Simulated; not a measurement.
Cell and atoms of amorphous Al32O48:

```
CELL_PARAMETERS angstrom
      9.71673     0.00000     0.00000
      0.00000     9.71673     0.00000
      0.00000     0.00000     9.71673
ATOMIC_POSITIONS crystal
  Al 0.47601 0.45711 0.75533
  Al 0.98234 0.56135 0.47605
  Al 0.92122 0.23365 0.98627
  Al 0.00649 0.29312 0.30730
  Al 0.25107 0.65100 0.93962
  Al 0.94006 0.90568 0.58752
  Al 0.16078 0.38667 0.04321
  Al 0.72655 0.70606 0.45404
  Al 0.22678 0.89238 0.72561
  Al 0.11671 0.14750 0.58457
  Al 0.39463 0.66655 0.49707
  Al 0.57390 0.63268 0.93510
  Al 0.54312 0.68984 0.22873
  Al 0.27263 0.37600 0.48964
  Al 0.59389 0.24911 0.98341
  Al 0.08231 0.41871 0.75205
  Al 0.94189 0.87736 0.88251
  Al 0.43785 0.42872 0.22263
  Al 0.01231 0.01377 0.16310
  Al 0.75000 0.11789 0.58860
  Al 0.32622 0.15701 0.87294
  Al 0.19454 0.62055 0.27437
  Al 0.88950 0.72468 0.18061
  Al 0.24303 0.93912 0.37636
  Al 0.73676 0.37266 0.48319
  Al 0.55356 0.96191 0.06761
  Al 0.65168 0.94879 0.81598
  Al 0.51664 0.16969 0.31953
  Al 0.48614 0.93001 0.54629
  Al 0.29375 0.88192 0.07478
  Al 0.80337 0.40542 0.78103
  Al 0.78322 0.02460 0.31249
  O  0.25306 0.07295 0.72444
  O  0.20064 0.23697 0.96410
  O  0.36158 0.81755 0.62786
  O  0.89748 0.89746 0.23486
  O  0.05117 0.85007 0.73449
  O  0.39391 0.50207 0.59811
  O  0.22675 0.70716 0.11094
  O  0.00567 0.33458 0.12369
  O  0.62410 0.03558 0.22423
  O  0.96231 0.31229 0.83067
  O  0.90164 0.39985 0.40761
  O  0.58640 0.02832 0.66356
  O  0.45693 0.83489 0.15964
  O  0.68285 0.53780 0.49595
  O  0.14509 0.50986 0.90118
  O  0.72836 0.29534 0.65305
  O  0.14570 0.23904 0.41456
  O  0.65040 0.52062 0.80704
  O  0.67888 0.20274 0.41982
  O  0.12073 0.97057 0.50655
  O  0.46594 0.28950 0.84804
  O  0.00677 0.62397 0.27592
  O  0.90101 0.73050 0.51104
  O  0.19308 0.31687 0.65136
  O  0.72194 0.70647 0.26466
  O  0.96370 0.04604 0.98798
  O  0.18597 0.97513 0.20057
  O  0.77931 0.96015 0.48223
  O  0.52000 0.27552 0.15102
  O  0.40731 0.58933 0.86774
  O  0.59864 0.81568 0.93084
  O  0.64686 0.07367 0.94938
  O  0.91385 0.74802 0.00283
  O  0.39090 0.03146 0.99912
  O  0.40686 0.03006 0.41222
  O  0.41381 0.31593 0.37908
  O  0.91931 0.14007 0.26253
  O  0.26647 0.75979 0.38398
  O  0.25968 0.45571 0.17611
  O  0.75685 0.32039 0.96097
  O  0.93722 0.10836 0.61789
  O  0.25256 0.82870 0.89694
  O  0.55025 0.55787 0.09977
  O  0.16730 0.52261 0.44474
  O  0.94895 0.50388 0.66244
  O  0.43887 0.58154 0.33115
  O  0.81225 0.90720 0.75655
  O  0.55683 0.77719 0.47457
```

Methods: PBE, scalar-relativistic without spin-orbit coupling; r2SCAN, scalar-relativistic without spin-orbit coupling; HSE06, scalar-relativistic without spin-orbit coupling. Neutral PBE cell, which sets geometry, pressure and energy: sampling: a 2×2×2 Γ-centred mesh; Fermi-Dirac width 0.02 eV; no spin polarisation. Exact exchange is cut at the faces of this 10 Å cell, which leaves hybrid gaps a finite-size error.

A CHGNet melt-quench gave the starting glass, which DFT then relaxed. O atoms were pushed apart under 1.9 Å during the dynamics, to hinder bonds among them. It is the lowest in DFT energy of 2 quenches. It is a model cell: composition and starting density were chosen by hand, and all elements were melted together. No dispersion term was used. Its density started from a set value of 3.04 and ended at 2.95 g/cm³. The simulated quench (nominally 280 K/ps over its main leg) is rapid and tends to freeze in more defects than a deposited or slowly cooled glass has. A cell of this size samples the disorder only roughly. The volume was free in the relaxation, at fixed shape.

**Question.** Give the pressure, the energy against reference phases and the spacing of the highest filled and lowest empty levels.

**Answer.** 
| Quantity | Value |
|---|---|
| Pressure on a 2×2×2 Γ-centred mesh | 0.05 GPa |
| Largest force and stress component on that mesh (the relaxation ran on the zone centre alone) | 0.02 eV/Å and 1.0 GPa |
| Energy relative to corundum (lowest mix at this level among the phases computed, not always the ambient ones) | 166 meV/atom |
| Level gap on a 2×2×2 Γ-centred mesh (PBE) | 3.36 eV |
| Level gap at the zone centre (PBE) | 3.41 eV |
| Level gap at the zone centre (r2SCAN) | 4.02 eV |
| Level gap at the zone centre (HSE06) | 5.09 eV |
| Distance between the nearest levels spread over more than a fifth of the atoms or a third of the atoms of their main element (six at least) (PBE, zone centre) | 4.11 eV |

**Question.** At PBE and the zone centre, how localised are the states just below and above the Fermi level (participation number: the atoms over which a state spreads)?

**Answer.** The highest filled state is spread over 7.9 atoms' worth, largest on O46, with weights by element (charge in smoothed Voronoi cells) O 0.95, Al 0.05. The lowest empty state is spread over 71.4 atoms' worth, largest on Al1, with weights by element (charge in smoothed Voronoi cells) O 0.59, Al 0.41.

At PBE the levels at the filled edge of the gap are localised (band-tail or defect states), and the nearest spread-out levels lie 4.1 eV apart at the zone centre.

Cut-offs for bonds: Al-Al 2.66 Å, Al-O 2.22 Å, O-O 1.58 Å. Two cations that share two anions don't count as bonded, nor two that share one unless they lie closer than Al-Al 2.59 Å.
